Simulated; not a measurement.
Consider a (001) superlattice of 6 double layers of MgS and 6 of ZnSe (both in the zinc blende type), in-plane lattice that of Ge strained by +2 %; the cell holds Mg6S6Zn6Se6; its two interfaces are unlike, and offsets are their mean (MgS held in this type, which need not be the stable form). Offsets are the edge of ZnSe less that of MgS.

Values marked by level come from PBE (plane waves to 420 eV, PAW); r2SCAN (plane waves to 500 eV, PAW); HSE06 (plane waves to 420 eV, PAW); HSE06 with spin-orbit coupling (plane waves to 420 eV, PAW). Geometries and values that name no level are of the first. Values not marked SOC have no spin–orbit coupling; PBE gaps are too small against experiment. Its k-point mesh 6×6×1, Fermi–Dirac width 0.01 eV. HSE06 ran on meshes of its own (4×4×1, 5×5×4); its edges and gaps are taken over the mesh and over extra points off it, mostly where PBE has its edges.

### Question
Predict its period, gap and band alignment.

### Answer
```
Property                                                                                 Result
------------------------------------------------------------------------  ---------------------
period                                                                                  32.97 Å
in-plane lattice vector                                                                 4.159 Å
strain of bulk MgS held on this lattice, in plane and along the normal    +3.23 %, then -4.83 %
strain of bulk ZnSe held on this lattice, in plane and along the normal   +2.60 %, then -3.01 %
PBE gap of the superlattice over the mesh and listed points off it                      1.53 eV
HSE06 gap of the superlattice over the mesh and listed points off it                    2.59 eV
r2SCAN gap of the superlattice over the mesh and listed points off it                   2.07 eV
HSE06+SOC gap of the superlattice over the mesh and listed points off it                2.45 eV
valence offset, ZnSe less MgS (PBE)                                                    +1.17 eV
valence offset, ZnSe less MgS (HSE06 edges on the PBE line-up)                         +1.27 eV
```
